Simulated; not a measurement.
**A computed series for BAs: response to strain**

Base system: BAs in the zinc blende structure (space group F-43m, No. 216; a = 4.809 Å).

Strains are applied to the cell and any free atomic positions relax.

Method: PBE, scalar-relativistic without spin-orbit coupling.

Candidates:
(a) isotropic strain −0.50 %
(b) isotropic strain +2.00 %
(c) isotropic strain +1.50 %
(d) isotropic strain +2.50 %

Notes on the quantities. energy relative to the base: free energy F.

Task: Order them by energy relative to the base, highest first.

Result: (d) isotropic strain +2.50 % (+30 meV/atom), (b) isotropic strain +2.00 % (+19 meV/atom), (c) isotropic strain +1.50 % (+11 meV/atom), (a) isotropic strain −0.50 % (+1.3 meV/atom)

Stability against distortions was not tested.
